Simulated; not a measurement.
For Si3Ru2 (Pbcn, No. 60), LDA (PAW) gives:

* **volume per atom**: 13.37 Å³/atom
* **cohesive energy**: 7.38 eV/atom
* **band gap**: 0.53 eV

Q: What does r²SCAN (PAW) give for the same quantities?

A: 
- equilibrium volume per atom: 13.73 Å³/atom (grows by 2.7 %)
- cohesive energy: 5.94 eV/atom (decreases by 1.44 eV/atom)
- band gap: 0.66 eV (increases by 0.13 eV)

Changes are worked out from the printed values.

Unless a cell is named, each level is at its own relaxed cell.

Spin–orbit coupling is included only where a level's name says +SOC; with heavier elements it mostly lowers gaps and can invert bands. Density-functional gaps are differences of (generalised) Kohn–Sham levels.

Caveats: the relaxation could not lower the start's symmetry, so the cell can be a saddle point above a distorted one (LDA, r²SCAN). The program's density-functional and Hartree–Fock values are scalar-relativistic unless marked +SOC, with PAW data made under PBE.
